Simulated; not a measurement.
**TaAs: element substitutions**

Consider TaAs (space group I4_1md, No. 109; a = 3.4631 Å, c = 11.7330 Å).

Each row replaces one element on all its sites; cell and atoms are relaxed.

The values are results of Kohn–Sham DFT with the PBE functional, run with PAW and 420 eV plane waves, scalar-relativistic without spin-orbit coupling, not measurements.

TaAs itself is a semimetal. Only one of these substitutions gives a band gap. Which?
(A) As → Hg
(B) As → N
(C) Ta → Lu

B, As → N. Computed: As → Hg: zero; As → N: 0.62 eV; Ta → Lu: zero

Swap products start from the parent's structure and symmetry; they can be hypothetical, and stability was not tested. All runs were without spin polarisation. TaHg changed shape or symmetry markedly on relaxing and may have left the parent's structure type. Whether a small gap is open or closed can change with the level of theory.
